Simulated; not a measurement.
Band offset of GaP/GaP0.125As0.875 (0001) on GaP by the potential line-up, from a (0001) superlattice of 6 layers of GaP and 6 of GaP0.125As0.875 (both in the wurtzite type), in-plane lattice that of GaP; the cell holds Ga48P27As21 (GaP held in this type, which need not be the stable form; the alloy is one fixed pattern in a 16-atom cell, repeated, and so ordered). Offsets are the edge of GaP0.125As0.875 less that of GaP.

Methods: PBE (plane waves to 420 eV, PAW); HSE06 (plane waves to 420 eV, PAW). Geometries and values that name no level are of the first. Spin–orbit coupling is left out; PBE gaps are too small against experiment. Its k-point mesh 5×5×1, Fermi–Dirac width 0.01 eV. HSE06 ran on meshes of its own (6×6×3, 3×3×3); its edges and gaps are taken over the mesh and over extra points off it, mostly where PBE has its edges.

```json
[
 {"quantity (eV)": "valence edge over the bulk's mean potential (HSE06)", "GaP": "3.036", "GaP0.125As0.875": "2.109"},
 {"quantity (eV)": "conduction edge over the same (HSE06)", "GaP": "5.113", "GaP0.125As0.875": "3.411"}
]
```

In the superlattice the mean electrostatic potential energy in GaP0.125As0.875 lies +1.544 eV against that in GaP (PBE). Wurtzite layers are polar along (0001), so internal fields can tilt the bands and the cell's two interfaces are not alike; the single line-up leaves this out, and a small offset is uncertain for it.

Work out the offsets and the type of alignment.

Valence: 2.109 − (3.036) + (+1.544) = +0.617 eV. Conduction: 3.411 − (5.113) + (+1.544) = -0.158 eV. The junction is type I (straddling).
